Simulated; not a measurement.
Related cells compared by their work function (top / bottom face where they differ).

Cell A: a slab of TiAl (P4/mmm) cut along (101), 17 atoms, rectangular cell of 2.82 × 9.92 Å (28.0 Å²), symmetry Pm, 8.2 Å thick under 16 Å of vacuum, in-plane vectors held at the crystal's; planes from bottom to top: Ti2Al2 × 4 | C; added, foreign or displaced atoms, above the top plane: C bound to 2 Ti at 1.90 Å and 1 Al at 1.95 Å; spin state with PBE: run without spin, k-point mesh 16×5×1.
```
CELL_PARAMETERS angstrom
      2.82370     0.00000     0.00000
      0.00000     9.91628     0.00000
      0.00000     0.00000    24.17053
ATOMIC_POSITIONS crystal
  Ti 0.50000 0.60065 0.33165
  Al 0.00000 0.34913 0.32679
  Ti 0.50000 0.44118 0.42496
  Al 0.00000 0.19231 0.42745
  Ti 0.50000 0.28146 0.52255
  Al 0.00000 0.02859 0.52561
  Ti 0.50000 0.11088 0.62707
  Al 0.00000 0.85388 0.62003
  Ti 0.50000 0.10194 0.33483
  Al 0.00000 0.85115 0.32768
  Ti 0.50000 0.94400 0.42825
  Al 0.00000 0.69214 0.42432
  Ti 0.50000 0.77749 0.52012
  Al 0.00000 0.52811 0.51918
  Ti 0.50000 0.60771 0.61153
  Al 0.00000 0.37378 0.63109
  C  0.00000 0.19728 0.66627
```

Cell B: a slab of TiAl (P4/mmm) cut along (101), 9 atoms, rectangular cell of 2.82 × 4.96 Å (14.0 Å²), symmetry Pm, 8.1 Å thick under 16 Å of vacuum, in-plane vectors held at the crystal's; planes from bottom to top: TiAl × 4 | C; added, foreign or displaced atoms, above the top plane: C bound to 2 Ti at 1.90 Å and 1 Al at 1.94 Å; spin state with PBE: run without spin, k-point mesh 16×9×1.
```
CELL_PARAMETERS angstrom
      2.82370     0.00000     0.00000
      0.00000     4.95814     0.00000
      0.00000     0.00000    24.17053
ATOMIC_POSITIONS crystal
  Ti 0.50000 0.22588 0.33303
  Al 0.00000 0.72270 0.32676
  Ti 0.50000 0.90398 0.42568
  Al 0.00000 0.40357 0.42607
  Ti 0.50000 0.58026 0.52181
  Al 0.00000 0.07603 0.52048
  Ti 0.50000 0.18281 0.62125
  Al 0.00000 0.69678 0.63124
  C  0.00000 0.33780 0.66287
```

Cell C: a slab of composition Ti4Al4C2 built on TiAl (P4/mmm) (101), with 8 atoms on that crystal's sites, 10 atoms, rectangular cell of 2.82 × 4.96 Å (14.0 Å²), symmetry Pm, 8.8 Å thick under 15 Å of vacuum, in-plane vectors held at the crystal's; planes from bottom to top: TiAl × 4 | C2; foreign atoms: two C per cell, which bond to their periodic images as an endless zigzag carbon chain along the 2.82 Å axis (no separate C2 molecules), with the shortest C–Ti contact at 2.06 Å; spin state with PBE: run without spin, k-point mesh 16×9×1.
```xyz
10
Lattice="2.8237 0.0000 0.0000 0.0000 4.9581 0.0000 0.0000 0.0000 24.1705" Properties=species:S:1:pos:R:3 pbc="T T T"
Ti     1.4119     1.1268     7.9911
Al     0.0000     3.5921     7.8463
Ti     1.4119     4.5215    10.2429
Al     0.0000     2.0450    10.2192
Ti     1.4119     2.9213    12.5437
Al     0.0000     0.4145    12.5540
Ti     1.4119     1.2378    14.9052
Al     0.0000     3.6601    14.8151
C      0.0000     0.2472    16.3906
C      1.4119     5.1539    16.6854
```

All numbers come from an electronic-structure code, plane waves with PAW, the program's default PAW set, cutoff 420 eV, 500 eV for r2SCAN. The structures are at rest with PBE, within the held lattices; other levels are single points on them. Neutral cells; Fermi-Dirac smearing of at most 0.10 eV in the solids, energies taken to zero width. The lattices are those relaxed with PBE or held as stated, so at other levels the solids can be strained, which adds to the spread. The structures are the rest points that the relaxations reached, not proven lowest. No correction for cell size. A dispersion term ran beside these levels; it doesn't touch the electrons. Vacuum level less Fermi level; the slabs are metallic.

Predict the work function (top / bottom face where they differ) (eV) of each cell with PBE.


| system | PBE |
|---|---|
| A | 5.18 / 4.30 |
| B | 5.80 / 4.31 |
| C | 4.95 / 4.28 |

With PBE the top face's value is lowest for C and highest for B.

How do the other levels compare?


```json
[
 {"cell": "A", "r2SCAN": "5.30 / 4.37"},
 {"cell": "B", "r2SCAN": "5.95 / 4.38"},
 {"cell": "C", "r2SCAN": "4.97 / 4.36"}
]
```

With r2SCAN the top face's value is lowest for C and highest for B.
